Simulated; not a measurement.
Starting geometry of a relaxation of a model of amorphous Ni₂₄Si₂₄, as a machine-learned potential (CHGNet) left it. It is a model cell: composition and starting density were chosen by hand, and all elements were melted together.

```
NiSi
1.0
    8.44233     0.00000     0.00000
    0.00000     8.44233     0.00000
    0.00000     0.00000     8.44233
Ni Si
24 24
Direct
  0.17978   0.12658   0.77232
  0.60039   0.33101   0.78098
  0.68876   0.40781   0.48466
  0.56104   0.83073   0.90815
  0.15287   0.72595   0.15110
  0.89742   0.18148   0.86605
  0.21520   0.23213   0.23430
  0.02959   0.97668   0.29913
  0.04571   0.34531   0.64658
  0.72585   0.68838   0.37305
  0.21263   0.57001   0.56650
  0.38255   0.16149   0.97393
  0.54344   0.15092   0.55957
  0.34648   0.51242   0.27187
  0.18770   0.88147   0.59457
  0.41871   0.57349   0.79708
  0.74947   0.94996   0.70322
  0.93977   0.26759   0.37068
  0.38199   0.00380   0.36459
  0.60158   0.11431   0.18282
  0.67207   0.60463   0.09327
  0.96943   0.53524   0.00619
  0.25737   0.85365   0.89304
  0.68834   0.65400   0.66479
  0.84085   0.45514   0.78477
  0.48480   0.40323   0.01977
  0.00515   0.92397   0.79890
  0.46372   0.28230   0.34354
  0.92356   0.83984   0.51375
  0.41726   0.99805   0.73793
  0.08234   0.46969   0.24279
  0.28098   0.75624   0.38104
  0.58099   0.85157   0.20036
  0.14805   0.13350   0.49256
  0.64704   0.09716   0.92194
  0.14708   0.62178   0.82087
  0.89473   0.75625   0.17849
  0.58522   0.87669   0.50435
  0.33335   0.33523   0.67969
  0.47932   0.57320   0.51634
  0.80671   0.19644   0.60374
  0.81005   0.73354   0.89017
  0.24547   0.98364   0.12937
  0.39494   0.67177   0.05024
  0.11691   0.28774   0.98595
  0.93700   0.53974   0.49019
  0.72403   0.37025   0.21711
  0.87407   0.12786   0.13870
```

The numbers are results of PBE, scalar-relativistic without spin-orbit coupling (plane waves to 420 eV, PAW), not measurements. Sampling: one k-point at (1/4, 1/4, 1/4); Fermi-Dirac width 0.1 eV; no spin polarisation. The cell may change its volume, not its shape.

Bonds are counted up to Ni-Ni 3.04 Å, Ni-Si 2.86 Å, Si-Si 2.68 Å.

Q: What does the relaxation do?

A: The energy falls by 36 meV/atom in 20 steps, and the largest force component goes from 0.53 to 0.013 eV/Å. Self-consistency was reached. The volume changes by -0.2 %, to 600.4 Å³ (the energy change holds a step of up to some meV/atom where a fresh plane-wave basis is taken at the new cell). Stress components of up to 1.5 GPa stay. Mean coordination at one set of cut-offs (metal atoms count anions alone where O, N, F or Cl are present): Ni 9.75 to 10.17, Si 6.83 to 7.33.

Q: Which 12 atoms move most, and how (Å, apart from the cell's own change and a common shift)?

A: 
| atom | dx | dy | dz |
|---|---|---|---|
| Ni12 | -0.15 | 0.75 | -0.01 |
| Si28 | -0.42 | -0.05 | 0.60 |
| Ni20 | 0.01 | 0.64 | 0.22 |
| Si26 | 0.64 | 0.16 | -0.10 |
| Ni13 | 0.32 | -0.43 | -0.34 |
| Si47 | 0.32 | 0.48 | 0.06 |
| Ni11 | -0.42 | 0.27 | 0.25 |
| Si33 | 0.23 | 0.46 | 0.01 |
| Si38 | -0.33 | -0.34 | 0.03 |
| Ni17 | 0.16 | -0.35 | -0.26 |
| Ni21 | 0.00 | 0.44 | 0.14 |
| Si29 | 0.38 | -0.22 | -0.13 |
